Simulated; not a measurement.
Step 2 of the relaxation of Ti interstitial in corundum, charge +2: positions (Å) and forces (eV/Å). Calculation: PBE, PAW (plane waves to 420 eV). 2×2×2 Γ-centred k-points, no spin polarisation. The relaxation began from the geometry relaxed at the charge before, with small random moves. Other starts of this defect can end lower.

```
121
Lattice="9.6175 0.0000 0.0000 -4.8088 8.3290 0.0000 0.0000 0.0000 13.1251" Properties=species:S:1:pos:R:3:forces:R:3 pbc="T T T"
Al    -0.0211    -0.0057     2.2969    0.5596    0.3712   -0.7024
Al     0.0155     0.0003     4.8094   -0.0124    0.0300   -0.3809
Al     0.0143     0.0022     8.3222    0.0133    0.0304    0.2597
Al    -0.0208    -0.0153    10.8290    0.3801    0.2734    1.0929
Al    -0.0098     2.9102     0.2688    0.1126   -1.0051   -0.2815
Al    -0.0016     2.8009     4.1446    0.0230   -0.2154   -0.1453
Al     0.0156     2.7967     6.8156   -0.0836    0.0088   -0.0635
Al    -0.0071     2.8062    10.6506    0.4678   -0.2839    0.4973
Al     2.4665     1.4179     2.4496   -0.7512   -0.3347   -0.1183
Al     2.4273     1.3904     6.3065    0.0171    0.0233    0.0584
Al     2.4181     1.4039     8.9793   -0.0206   -0.0840    0.1294
Al     2.5078     1.4610    12.8580   -0.7506   -0.3621    0.2707
O     -0.7831     1.2844     3.3148    0.2580    0.2870    0.6325
O     -1.6538     2.8814     9.8425   -0.3020    0.0877   -0.1630
O     -0.7909     1.4982    12.0020   -0.2683    0.5757    0.1518
O     -1.4650     2.7864     5.4675   -0.0610    0.0016    0.0560
O      1.4796     0.0319     3.3470    0.2774    0.0317    0.0830
O      0.7272     1.2903     9.7828    0.0015    0.2896   -0.1558
O      0.7439     1.5145     5.4952    0.0092    0.1140    0.0503
O     -0.7257     4.0506    12.0382   -0.1022    0.3009   -0.2520
O      1.6886     0.1182     7.6215    0.0394   -0.0652   -0.0503
O      0.9064     1.4466     1.1051    0.4817    0.7085   -0.1185
O      1.4835     2.7729    12.0390   -0.2468    0.3216   -0.3380
O      0.7359     4.0556     5.4630    0.0605    0.0510    0.0655
O      3.1489     0.1439     1.0916   -0.0489   -0.3035    0.0207
O      1.6782     2.6715     7.6517    0.0049    0.0139    0.0126
O      3.3246     0.0032     9.8492    0.1342    0.0289   -0.1040
O      1.6601     2.8847     3.2779    0.0442    0.1456    0.1267
O      3.8745     1.3929     7.6669    0.0961    0.0406   -0.1340
O      3.1326     2.6670     1.1039    0.4593    0.2521   -0.0868
Al    -2.3927     4.1698     1.9678   -0.0329   -0.2654   -0.2378
Al    -2.4052     4.1659     4.6350   -0.0178    0.0012   -0.0695
Al    -2.3992     4.1641     8.4874    0.0113   -0.0450    0.0300
Al    -2.3990     4.1594    11.1570   -0.0402    0.0802    0.2968
Al    -2.3040     6.8782     0.2398   -0.3929    0.9102    0.2533
Al    -2.3882     6.9387     4.1497   -0.0501    0.0869   -0.2457
Al    -2.3828     6.9198     6.8122   -0.0635    0.0890    0.0286
Al    -2.3554     6.9069    10.6716   -0.5471    0.5119    0.0227
Al     0.0002     5.5589     2.4553    0.0709    0.0545   -0.0887
Al     0.0055     5.5560     6.3057   -0.0436   -0.0247   -0.0020
Al     0.0018     5.5529     8.9783    0.0488   -0.0077    0.0678
Al     0.0057     5.5627    12.8724    0.0503   -0.0169   -0.0663
O     -3.1431     5.4509     3.2749    0.1261   -0.0115    0.1729
O     -4.0532     7.0658     9.7846    0.3939   -0.5040   -0.2706
O     -3.1284     5.6989    12.0369    0.3066   -0.5184   -0.4492
O     -3.8619     6.9301     5.4990   -0.0325   -0.0973    0.0693
O     -0.9312     4.1672     3.2802    0.0085    0.0621    0.0112
O     -1.6577     5.4276     9.8457    0.0772   -0.1122   -0.1040
O     -1.6676     5.6710     5.4616    0.0972   -0.0735    0.0949
O     -3.1216     8.2684    12.0288    0.9743   -0.1510   -0.0283
O     -0.7285     4.2843     7.6566   -0.0317   -0.0327   -0.0029
O     -1.4511     5.5320     1.0946    0.1293   -0.1534    0.1030
O     -0.9320     6.9482    12.0277    0.2971   -0.1312   -0.0533
O     -1.6535     8.2127     5.4727   -0.0447    0.0100    0.0366
O      0.7568     4.3103     1.0935    0.1384    0.3904    0.2270
O     -0.7332     6.8235     7.6573    0.0493    0.0212   -0.0063
O      0.9441     4.1798     9.8507   -0.0865    0.0531   -0.1661
O     -0.7324     7.0637     3.2769   -0.0670   -0.0479    0.1121
O      1.4741     5.5567     7.6580   -0.0153    0.0276   -0.0539
O      0.7092     6.8347     1.0968    0.0749   -0.1187   -0.0703
Al     4.8062     0.0033     1.9652    0.0624    0.0623   -0.2070
Al     4.8093     0.0060     4.6401    0.0835    0.0040   -0.1566
Al     4.8093     0.0044     8.4820   -0.0997   -0.0566    0.1591
Al     4.8166     0.0114    11.1547   -0.0485    0.0040    0.1751
Al     4.8190     2.7825     0.2554   -0.0847   -0.0697    0.1297
Al     4.8119     2.7791     4.1562    0.0245   -0.0405   -0.1832
Al     4.8086     2.7774     6.8238    0.0631   -0.0316   -0.0302
Al     4.8131     2.7813    10.6724   -0.0345   -0.0020    0.1138
Al     7.1961     1.4005     2.4794   -0.1517    0.2962   -0.5954
Al     7.2060     1.4060     6.3074    0.0288    0.0285    0.0608
Al     7.2007     1.3913     8.9794    0.0290    0.0219    0.0315
Al     7.1153     1.4075    12.8616    0.5229    0.2367    0.2750
O      4.0866     1.2791     3.2856    0.2408    0.0519    0.2220
O      3.1417     2.8960     9.8459    0.0243   -0.0226   -0.0969
O      4.1052     1.5079    12.0304    0.3293   -0.0089   -0.2112
O      3.3442     2.7766     5.4673   -0.0320   -0.0033    0.0877
O      6.2966     0.0054     3.2757   -0.1462   -0.2388    0.2731
O      5.5477     1.2738     9.8465    0.0105    0.0403   -0.0831
O      5.5497     1.5081     5.4738   -0.0562   -0.0561   -0.0154
O      4.0654     4.0317    12.0293    0.0792   -0.0196    0.0107
O      6.4692     0.1175     7.6560    0.0922   -0.0373   -0.0615
O      5.7439     1.3922     1.0975   -0.0730    0.1036    0.0199
O      6.2672     2.8019    12.0278    0.0257    0.0853   -0.0909
O      5.5435     4.0485     5.4670    0.0175    0.0778    0.1115
O      7.9211     0.0745     1.1030   -0.7135   -0.1187   -0.2663
O      6.4818     2.6591     7.6649   -0.0665    0.0801   -0.0807
O      8.1259    -0.0102     9.8065   -0.4906   -0.1308   -0.5631
O      6.4690     2.9075     3.2831    0.0376   -0.0409    0.0503
O      8.6815     1.3963     7.6267   -0.0170    0.0315   -0.0103
O      7.9633     2.6621     1.0770   -0.4349    0.0738    0.4036
Al     2.4008     4.1723     1.9693    0.1441   -0.0239   -0.1815
Al     2.4108     4.1676     4.6392   -0.0812   -0.1372   -0.1203
Al     2.4053     4.1725     8.4845    0.0297   -0.0574    0.1708
Al     2.4147     4.1606    11.1587   -0.1082   -0.0644    0.2150
Al     2.3338     6.8596     0.2452    0.4115    0.4734    0.1717
Al     2.3927     6.9299     4.1474    0.1100    0.1603   -0.1336
Al     2.3909     6.9406     6.8158   -0.0460    0.0164   -0.0405
Al     2.3621     6.9312    10.6542    0.2957    0.0861    0.2615
Al     4.8036     5.5090     2.4713    0.0970    0.2870   -0.3006
Al     4.8056     5.5354     6.3165   -0.0048   -0.0488   -0.0559
Al     4.8171     5.5398     8.9804   -0.0594    0.0790    0.1248
Al     4.8564     5.4467    12.8845   -0.3594    0.5940   -0.1091
O      1.6798     5.4430     3.2789   -0.0839    0.0115   -0.0138
O      0.7183     7.0563     9.8444   -0.0372   -0.0526   -0.1179
O      1.6821     5.6748    12.0342   -0.1885   -0.1236   -0.1097
O      0.9326     6.9421     5.4624    0.0452    0.0045    0.0738
O      3.8714     4.1485     3.2855    0.0018    0.0118    0.0919
O      3.1494     5.4548     9.8488    0.0140   -0.1005   -0.1576
O      3.1349     5.6660     5.4657    0.1079    0.0280    0.1085
O      1.6854     8.2191    12.0219   -0.2639   -0.4043   -0.1916
O      4.0758     4.2768     7.6607    0.0104    0.0455   -0.0408
O      3.3783     5.5536     1.0948   -0.3411   -0.0878    0.1437
O      3.9348     6.9068    12.0132   -0.5819   -0.5547    0.2090
O      3.1383     8.2169     5.4945   -0.0912   -0.0448    0.0284
O      5.5549     4.2858     1.0913    0.1099   -0.3196    0.1552
O      4.0728     6.8179     7.6293   -0.0492   -0.0183   -0.0438
O      5.7476     4.1707     9.8467    0.0550   -0.0024   -0.0271
O      4.0967     7.0385     3.3187   -0.4992   -0.6150    0.6558
O      6.2841     5.5422     7.6576    0.0232    0.0542   -0.0589
O      5.6186     6.8254     1.0913    0.1560   -0.6866   -0.0309
Ti     0.0182     0.0192     0.0155   -0.2189   -0.1514   -0.1729
```

The cell's energy here lies 0.36 eV above the relaxed end, reached after 6 steps.
